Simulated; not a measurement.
Start of a relaxation of ZrS2 on ZrS2 on ZrS2 (ZrS2 octahedral (1T); facing atoms over hollows or bridges):

```xyz
9
Lattice="3.6489 0.0000 0.0000 -1.8245 3.1601 0.0000 0.0000 0.0000 32.9000" Properties=species:S:1:pos:R:3 pbc="T T T"
S      1.8245     1.0534     9.0000
Zr     0.0000     0.0000    10.4500
S      0.0000     2.1067    11.9000
S      1.8245     1.0534    15.0000
Zr     0.0000     2.1067    16.4500
S      0.0000     0.0000    17.9000
S      1.8245     1.0534    21.0000
Zr     0.0000     0.0000    22.4500
S      0.0000     2.1067    23.9000
```

The numbers are results of PBE+D3(BJ) (plane waves to 420 eV, PAW), not measurements. Scalar-relativistic, without spin–orbit coupling. Its k-point mesh 9×9×1, Fermi–Dirac width 0.01 eV. A dipole correction is on.

Held fixed: the whole cell; free forces relaxed under 0.012 eV/Å.

Task: What does it relax into, and how much energy is released?

Result: The energy falls by 0.019 eV, and the end has space group P3m1, which the start had and the run cannot lower; the largest move of an atom within the cell is 0.193 Å (S3).

```xyz
9
Lattice="3.6489 0.0000 0.0000 -1.8245 3.1601 0.0000 0.0000 0.0000 32.9000" Properties=species:S:1:pos:R:3 pbc="T T T"
S      1.8245     1.0534     9.1807
Zr     0.0000     0.0000    10.6389
S      0.0000     2.1067    12.0932
S      1.8245     1.0534    14.9967
Zr     0.0000     2.1067    16.4502
S      0.0000     0.0000    17.9038
S      1.8245     1.0534    20.8070
Zr     0.0000     0.0000    22.2608
S      0.0000     2.1067    23.7187
```
